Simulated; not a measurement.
```xyz
2
Lattice="11.0000 0.0000 0.0000 0.0000 11.0000 0.0000 0.0000 0.0000 4.4821" Properties=species:S:1:pos:R:3 pbc="T T T"
Sr     5.5000     5.5000     0.0000
O      5.5000     5.5000     2.2410
```

Levels: PBE (plane waves to 420 eV, PAW); r2SCAN (plane waves to 500 eV, PAW); HSE06. Unmarked values and the geometry are of the first. Mesh 1×1×66. No spin polarisation. Isolated but for its images some 11 Å away. A hypothetical model. Symmetry and one short period hold its shape; lower forms weren't sought. Pairing along the axis, which can open a gap, is among the distortions not tried. HSE06 ran on a 1×1×4 mesh and at PBE's edge points. Buckling under compression is shut out by symmetry and the short period.

Give the properties of this body.


| Property | Result |
|---|---|
| PBE gap | 0.65 eV, direct at Γ |
| electron mass along the axis (PBE) | 1.0 mₑ |
| hole mass along the axis (PBE) | 0.27 mₑ |
| valence and conduction edges under the vacuum level (PBE) | 2.28 and 1.63 eV |
| r2SCAN gap at this geometry | 1.24 eV |
| HSE06 gap at this geometry | 1.88 eV |
| axial stiffness dF/dε | 48 nN |
